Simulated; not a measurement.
Nb₂O₅ (C2/m, No. 12, 7 atoms in the cell; start mp-1595), treated with r²SCAN (plane waves, PAW).

Numerical settings: plane-wave cutoff 560 eV, 10×10×8 k mesh (along the axes of the cell as run), Fermi–Dirac smearing 0.01 eV, no spin polarisation, scalar-relativistic PAW data made under PBE.

Cell (relaxed at this level):

```cif
data_Nb2O5
_chemical_formula_sum 'Nb2 O5'
_space_group_name_H-M_alt 'P 1'
_space_group_IT_number 1
_cell_length_a 6.72491
_cell_length_b 6.72491
_cell_length_c 3.98254
_cell_angle_alpha 90.677
_cell_angle_beta 90.677
_cell_angle_gamma 33.036
loop_
_space_group_symop_operation_xyz
  'x, y, z'
loop_
_atom_site_label
_atom_site_type_symbol
_atom_site_fract_x
_atom_site_fract_y
_atom_site_fract_z
_atom_site_occupancy
Nb1 Nb 0.85363 0.85363 0.93355 1
Nb2 Nb 0.14637 0.14637 0.06645 1
O1 O 0.85121 0.85121 0.48801 1
O2 O 0.14879 0.14879 0.51199 1
O3 O 0.00000 0.00000 0.00000 1
O4 O 0.68479 0.68479 0.00385 1
O5 O 0.31521 0.31521 0.99615 1
```

**Question.** Predict the band gap, smallest direct gap on the k points sampled and direct gap at Γ.

**Answer.** 
* **band gap**: 2.74 eV
* **smallest direct gap on the k points sampled**: 3.36 eV
* **direct gap at Γ**: 3.73 eV

Spin–orbit coupling is not included.

Static lattice: no zero-point or thermal effects.

Computing time: roughly 2.4 core-minutes.

A start named mp-… is a Materials Project structure, which need not be a measured phase.
